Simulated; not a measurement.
**Point defect F vacancy in rock-salt LiF**

Level of theory: PBE, PAW (plane waves to 420 eV). A 2×2×2 supercell of 64 sites was used; the energies come from a 2×2×2 shifted sampling of its zone. Site at the start: the F site. Charged cells carry a point-charge image correction with potential alignment at far atoms. Dielectric constants: PBE linear response of the host. Host gap at this level: 8.83 eV. These values are not converged in cell size to better than tenths of an eV. PBE underestimates the host's gap, which shifts levels and can delocalise carriers. Spin–orbit coupling is left out. Each state is the lowest found from its start.

Formation energies E_f are given with the Fermi level at the valence-band maximum. Chemical conditions: F-rich (Δμ(F) = 0.00 eV; only phases computed here count, gases as isolated molecules at 0 K); Li-rich (Δμ(F) = -5.89 eV; only phases computed here count, gases as isolated molecules at 0 K). Reference phases: F: F2 molecule in a box.

| charge | moment (μB) | point group | largest move off a lattice site (Å) | image correction with alignment (eV) | E_f, F-rich (eV) | E_f, Li-rich (eV) |
|---|---|---|---|---|---|---|
| +1 | not spin-polarised | Oh | 0.20 | 0.05 | 0.85 | -5.04 |
| 0† | 1.0 | – | 0.05 | 0.00 | 6.93 | 1.04 |
| −1† | not spin-polarised | – | 0.08 | 0.38 | – | – |

† Not settled in this cell, so no level is given: charge 0: carriers not clearly localised; charge −1: carriers not clearly localised.

Point groups are those of the whole cell at tolerances of 0.03 and 0.1 Å ("near" where only the looser one holds); none is given for unsettled states.

All states together cost about 8 core-minutes (a rough figure).
